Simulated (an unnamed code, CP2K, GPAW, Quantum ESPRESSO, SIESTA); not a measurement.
# Code comparison for Cd3Pt (I4/mmm, 4 atoms in the cell)

Self-consistent single point.

```xyz
4
Lattice="-2.0760 2.0760 4.3157 2.0760 -2.0760 4.3157 2.0760 2.0760 -4.3157" Properties=species:S:1:pos:R:3 pbc="T T T"
Cd     0.0000     2.0760     2.1578
Cd     2.0760     0.0000     2.1578
Cd     0.0000     0.0000     4.3157
Pt     0.0000     0.0000     0.0000
```

All programs got the same cell, k-point mesh and kind of occupations (in the unnamed code's words: kpoints.mp_grid.grid = 9 9 9; scf.occupations.method = fermi_dirac; scf.occupations.width = 0.1 eV); potentials, basis and cutoffs are each program's usual ones.

```json
[
 {"code": "CP2K", "model": "LDA (Pade form), GPW, DZVP-MOLOPT-SR-GTH basis, GTH-PADE potentials (GTH_POTENTIALS)", "pressure (GPa)": "-12.90", "k-points": "365", "cutoff": "grid 500 Ry"},
 {"code": "Quantum ESPRESSO", "model": "LDA (PZ), GBRV 1.5 ultrasoft (LDA) pseudopotentials", "pressure (GPa)": "-7.62", "k-points": "75", "cutoff": "40 Ry"},
 {"code": "SIESTA", "model": "LDA PW92, numerical atomic orbitals DZP, PseudoDojo LDA standard norm-conserving potentials (rewritten from UPF to PSML)", "pressure (GPa)": "-12.05", "k-points": "365", "cutoff": "grid 350 Ry"},
 {"code": "GPAW", "model": "LDA (Perdew-Wang 92), GPAW PAW datasets LDA (gpaw-data 1.0.1)", "pressure (GPa)": "-7.86", "k-points": "75", "cutoff": "600 eV"},
 {"code": "unnamed code", "model": "LDA (PW92), PAW files made with PBE", "pressure (GPa)": "-7.43", "k-points": "75", "cutoff": "420 eV"}
]
```

The spread over the programs that give each value: pressure within 5.47 GPa.

The starting cell comes from a database of computed structures (which also holds hypothetical and non-ambient phases and stackings), without a prior relaxation at this level. On the unnamed code's run: Spin-orbit coupling is off. Spin polarisation is off. In the base run, with a pressure of about -7 GPa the cell is away from its equilibrium volume at this level.

Why do the programs differ, and what cannot be compared?

Differences of this kind can come from the potentials, where these differ, and from what each basis and cutoff leave unconverged. The valence holds different numbers of electrons (CP2K 54, Quantum ESPRESSO 52, SIESTA 78, GPAW 52, the unnamed code 78). The zero of total energies and Fermi levels follows the potentials and each program's conventions, so they are not compared here. CP2K and SIESTA use small atom-centred bases, whose incompleteness enters pressures, forces and empty levels differently from a plane-wave cutoff. The unnamed code's pressure is given at a fixed set of plane waves, as the other plane-wave codes print theirs. The same LDA comes in different parametrisations, which differ slightly. The programs reduce the same mesh by symmetry to different extents, which changes the work and not the result. In the pressure, CP2K (by 5.28) and SIESTA (by 4.43) lie more than 1 GPa from the median of the plane-wave programs.

Left out of this page: ABINIT (stopped by limits of time or memory); Elk and FLEUR (not drawn, or without a comparable value).

Keys are those of the unnamed code.
